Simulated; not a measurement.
A 96-atom cell of Zn on the Ga site in wurtzite GaN, charge −1, off equilibrium (a step of a relaxation). All values below come from PBE, PAW (plane waves to 420 eV). 2×2×2 shifted k-points, no spin polarisation. The relaxation began from host sites, with small random moves. Other starts of this defect can end lower.

```
96
Lattice="9.655 0.000 0.000 0.000 11.149 0.000 0.000 0.000 10.486" Properties=species:S:1:pos:R:3 pbc="T T T"
Zn     0.001     1.860     5.190
Ga     0.000     3.734     2.622
Ga     1.622     0.917     2.623
Ga     1.603     4.654     5.237
N      0.000     1.859     1.996
N      0.000     3.830     4.553
N      1.694     0.872     4.555
N      1.620     4.652     1.964
Ga     0.000     1.858    10.497
Ga    -0.001     3.700     7.866
Ga     1.595     0.934     7.867
Ga     1.612     4.647    10.484
N      0.001     1.857     7.279
N      0.000     3.724     9.852
N      1.614     0.924     9.852
N      1.611     4.649     7.218
Ga     0.000     7.433     5.235
Ga    -0.001     9.288     2.623
Ga     1.613     6.503     2.623
Ga     1.619    10.219     5.236
N      0.000     7.428     1.971
N      0.000     9.289     4.596
N      1.621     6.521     4.594
N      1.610    10.205     1.964
Ga     0.000     7.433    10.483
Ga     0.000     9.294     7.854
Ga     1.610     6.502     7.858
Ga     1.610    10.216    10.484
N      0.000     7.431     7.214
N      0.000     9.288     9.832
N      1.610     6.507     9.835
N      1.613    10.213     7.217
Ga     3.213     1.843     5.235
Ga     3.217     3.714     2.622
Ga     4.828     0.935     2.625
Ga     4.828     4.633     5.237
N      3.225     1.863     1.964
N      3.216     3.715     4.596
N      4.828     0.930     4.594
N      4.828     4.645     1.971
Ga     3.220     1.857    10.485
Ga     3.214     3.710     7.854
Ga     4.828     0.931     7.858
Ga     4.827     4.639    10.483
N      3.220     1.855     7.218
N      3.219     3.716     9.832
N      4.827     0.925     9.834
N      4.828     4.642     7.215
Ga     3.227     7.432     5.240
Ga     3.220     9.289     2.623
Ga     4.828     6.499     2.621
Ga     4.827    10.225     5.233
N      3.223     7.432     1.969
N      3.231     9.274     4.594
N      4.828     6.492     4.594
N      4.828    10.221     1.971
Ga     3.219     7.431    10.483
Ga     3.219     9.290     7.858
Ga     4.828     6.496     7.860
Ga     4.828    10.221    10.485
N      3.223     7.430     7.218
N      3.222     9.287     9.835
N      4.828     6.499     9.836
N      4.828    10.219     7.214
Ga     6.444     1.844     5.235
Ga     6.439     3.714     2.622
Ga     8.032     0.919     2.623
Ga     8.054     4.655     5.236
N      6.430     1.863     1.962
N      6.440     3.715     4.595
N      7.960     0.871     4.555
N      8.036     4.653     1.963
Ga     6.434     1.857    10.483
Ga     6.441     3.710     7.855
Ga     8.061     0.934     7.867
Ga     8.044     4.647    10.483
N      6.437     1.855     7.219
N      6.436     3.716     9.832
N      8.041     0.923     9.852
N      8.044     4.649     7.218
Ga     6.429     7.432     5.239
Ga     6.436     9.290     2.624
Ga     8.043     6.503     2.622
Ga     8.035    10.219     5.236
N      6.433     7.432     1.970
N      6.424     9.275     4.595
N      8.035     6.521     4.594
N      8.045    10.205     1.965
Ga     6.436     7.431    10.484
Ga     6.437     9.291     7.859
Ga     8.046     6.502     7.859
Ga     8.046    10.216    10.484
N      6.433     7.430     7.218
N      6.433     9.287     9.835
N      8.045     6.507     9.835
N      8.043    10.213     7.218
```

Question: Which atoms (counted from 1) feel the largest forces, and how much energy is released by the end of this relaxation?

Answer: 
```tsv
atom	Fx	Fy	Fz	size (eV/Å)
N6	0.00	-0.39	0.15	0.42
N71	0.32	0.18	0.14	0.39
N7	-0.29	0.17	0.13	0.36
N5	0.00	-0.01	-0.27	0.27
Zn1	-0.02	0.00	0.20	0.21
```
Relaxation lowers the energy by 0.048 eV.
